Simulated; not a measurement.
ZnTe (F-43m), PBEsol with spin-orbit coupling, rigid bands run with an electronic-structure code: Condition of this run: hydrostatic pressure 5 GPa (the target of the relaxation). band gap 1.35 eV, N_c = 8.41e17 cm⁻³ and N_v = 1.29e19 cm⁻³ at 300 K, conductivity masses of 0.106 mₑ (electrons) and 0.400 mₑ (holes). Take k_BT = 0.02585 eV.

Task: Find the intrinsic carrier density and the intrinsic Fermi level.

Result: n_i = √(N_c N_v) exp(−E_g/2k_BT) = 3.29e18 × exp(−26.11) = 1.5e7 cm⁻³. The level lies (k_BT/2) ln(N_v/N_c) = 35 meV from mid-gap (positive towards the conduction band). Each 0.1 eV added to the gap lowers n_i by a factor of 6.9.

Task: What thermal injection velocity √(2k_BT/πm) limits a ballistic channel?

Result: 1.65e7 cm/s for electrons and 8.51e6 cm/s for holes, a ratio of √(m_h/m_e) = 1.94, for dilute carriers.

Task: A film of it is 3 nm thick. Estimate the confinement energies in an infinite well.

Result: ħ²π²/(2m t²) = 0.376 eV·nm²/(m/mₑ × t²) gives 394 meV for electrons and 104 meV for holes, so the gap would widen to about 1.85 eV. Finite barriers and nonparabolic bands lower this, and with several valleys or bands the heaviest mass along the normal sets the lowest level, not this average.

Rigid, parabolic bands with the computed gap; masses take one relaxation time for all states.
